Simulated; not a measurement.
The reference is Mg in the hcp (Mg type) structure (space group P6_3/mmc, No. 194; a = 3.167 Å, c = 5.189 Å).

The other end (x = 1) is Al in the hcp (Mg type) structure (space group P6_3/mmc, No. 194; a model cell, its experimental status unchecked): 16.32 Å³/atom, gap zero; this end may not be an ambient phase.

Computed with PBEsol, no spin-orbit coupling.

For the base:

```
Quantity                        Result
-----------------------------  -------
Shortest interatomic distance  3.167 Å
```

One thing is altered: a fraction x = 0.625 of the Mg sites is given to Al, ordered in a cell of 8 atoms (starting symmetry Pmm2) and fully relaxed.

Starting cell:

```xyz
8
Lattice="-2.9733 0.0000 0.0000 0.0000 0.0000 -4.8720 0.0000 -10.2997 0.0000" Properties=species:S:1:pos:R:3 pbc="T T T"
Al    -2.9733    -8.5831    -1.2180
Mg    -1.4866    -6.0082    -1.2180
Al    -2.9733    -3.4332    -1.2180
Al    -1.4866    -0.8583    -1.2180
Mg    -1.4866    -9.4414    -3.6540
Al     0.0000    -6.8665    -3.6540
Mg    -1.4866    -4.2916    -3.6540
Al     0.0000    -1.7166    -3.6540
```

Question: What does the calculation give for the mixing energy after the change?

Answer: The mixing energy comes out as +0.01 eV/atom (to 0.01 eV only: unlike meshes or grids) (against an end that may be hypothetical).

Question: How does this affect the shortest interatomic distance?

Answer: The shortest interatomic distance decreases by 0.337 Å to 2.830 Å.

Question: What does the calculation give for the deviation of the volume from the linear after the change?

Answer: The deviation of the volume from the linear (Vegard-type) interpolation amounts to -2.3 %.

Each cell is one ordered arrangement of few atoms, which overstates ordering effects compared with a random alloy. Stability against distortions was not tested. This is not the structure that Al has at room temperature and ambient pressure.
